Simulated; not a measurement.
Three (110) junctions of the zinc blende or diamond type, all on the lattice of AlAs.

Plane-wave PAW runs of the program at 420 eV without spin–orbit coupling: superlattices relaxed at PBE give the line-up of the potential, and HSE06 the edges of the strained bulks, on coarser meshes and at the points of PBE's edges. Conduction edges are the lowest valleys, and lattices are PBE's, which mostly lie over measured ones. Materials are held in the type named, stable or not, and perovskites are cubic and untilted by symmetry.

```json
[
 {"junction": "AlP less AlAs", "valence offset (eV)": "-0.20", "conduction offset (eV)": "-0.26"},
 {"junction": "InP less AlP", "valence offset (eV)": "+0.55", "conduction offset (eV)": "-0.31"}
]
```

Task: What does the direct junction give for InP less AlAs, and how well does transitivity hold?

Result: Valence +0.38 eV and conduction -0.54 eV. The two steps sum to +0.35 eV for the valence edge, so the direct junction departs by +0.03 eV, inside the rough 0.04 eV that the line-ups can be off.
